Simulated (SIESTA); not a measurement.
Worked example: self-consistent single point of CaF₂ (Fm-3m, 3 atoms in the cell) in SIESTA.

Computed with GGA PBEsol, numerical atomic orbitals DZP, PseudoDojo PBEsol standard norm-conserving potentials (rewritten from UPF to PSML) run with SIESTA.

```
CaF2
1.0
    0.00000     2.76630     2.76630
    2.76630     0.00000     2.76630
    2.76630     2.76630     0.00000
Ca F
1 2
Direct
  0.00000   0.00000   0.00000
  0.75000   0.75000   0.75000
  0.25000   0.25000   0.25000
```

Reference input (self-consistent single point, DFT, GGA PBE, numerical atomic orbitals DZP, PseudoDojo PBE standard norm-conserving potentials (rewritten from UPF to PSML)): XC.functional = GGA; XC.authors = PBE; potentials = PseudoDojo PBE standard; PAO.BasisSize = DZP; PAO.EnergyShift = 0.01 Ry; MeshCutoff = 350 Ry; kgrid.MonkhorstPack = 7 7 7; OccupationFunction = FD; ElectronicTemperature = 10 K; MaxSCFIterations = 150; SCF.Mixer.Method = Broyden; SCF.Mixer.Weight = 0.25. This run's input differs from it in these lines:

```diff
@@ -1,2 +1,2 @@
-# files in the folder: Ca.psml F.psml (PseudoDojo PBE standard)
+# files in the folder: Ca.psml F.psml (PseudoDojo PBEsol standard)
 SystemName  CaF2
@@ -24,3 +24,3 @@
 XC.functional                GGA
-XC.authors                   PBE
+XC.authors                   PBEsol
 PAO.BasisSize                DZP
```

Log, with long lists cut:

```
        iscf     Eharris(eV)        E_KS(eV)     FreeEng(eV)     dDmax    Ef(eV) dHmax(eV)
   scf:    1    -2393.119260    -2391.759862    -2391.759862  1.051611 -6.518192  4.414613
   scf:    2    -2392.724718    -2392.308591    -2392.308591  0.137031 -7.069379  1.817988
   scf:    3    -2392.474799    -2392.427135    -2392.427135  0.099337 -7.665161  0.604456
   scf:    4    -2392.438408    -2392.433946    -2392.433946  0.030932 -8.040809  0.091787
   scf:    5    -2392.433902    -2392.434043    -2392.434043  0.005548 -8.039381  0.025808
   [... 4 lines left out ...]
   scf:   10    -2392.434114    -2392.434114    -2392.434114  0.000026 -8.014996  0.000115
   scf:   11    -2392.434114    -2392.434114    -2392.434114  0.000016 -8.014984  0.000087
   scf:   12    -2392.434114    -2392.434114    -2392.434114  0.000012 -8.014975  0.000066
   scf:   13    -2392.434114    -2392.434114    -2392.434114  0.000010 -8.014963  0.000059
SCF Convergence by DM+H criterion
max |DM_out - DM_in|         :     0.0000098517
max |H_out - H_in|      (eV) :     0.0000587833
SCF cycle converged after 13 iterations

Using DM_out to compute the final energy and forces

siesta: E_KS(eV) =            -2392.4341

siesta: E_KS - E_eggbox =     -2392.4341

siesta: Atomic forces (eV/Ang):
     1    0.000000    0.000000    0.000000
     2    0.000000    0.000000    0.000000
     3   -0.000000   -0.000000   -0.000000
   Tot   -0.000000   -0.000000   -0.000000
   Max    0.000000
   Res    0.000000    sqrt( Sum f_i^2 / 3N )
   Max    0.000000    constrained

Stress tensor Voigt[x,y,z,yz,xz,xy] (kbar):       42.80       42.80       42.80       -0.07       -0.07       -0.07
(Free)E + p*V (eV/cell)    -2393.5650
Target enthalpy (eV/cell)    -2392.4341

   [... lines left out ...]
siesta: FreeEng =     -2392.434114
siesta: Cell volume =         42.337709 Ang**3
siesta:         -42.79773561        -42.79777813  kBar
   [... lines left out ...]
              0.002   0.002   0.002   0.002   0.002
   3  7.516   1.883  -0.007   2.115   2.115   2.115  -0.239  -0.239  -0.239
              0.002   0.002   0.002   0.002   0.002

mulliken: Qtot =       24.000

Mulliken Atomic Populations:
Atom #   charge [q] valence [e]  Species
     1     1.031446    8.968554  Ca
     2    -0.515723    7.515723  F
     3    -0.515723    7.515723  F
 Total    -0.000000
```

The run converged in 13 iterations. Against the reference run the pressure goes from -0.37 to -4.28 GPa and the gap on the mesh goes from 6.564 to 6.393 eV.

The starting cell comes from a database of computed structures (which also holds hypothetical and non-ambient phases and stackings), without a prior relaxation at this level. Its lattice was rescaled by a random factor within 2.5 % of one. Values carry the incompleteness of an atom-centred basis. The Ca basis has no d orbitals, and with this small basis the gap comes out below that of converged plane-wave calculations with such functionals. With a pressure of about -4 GPa the cell is away from its equilibrium volume at this level.
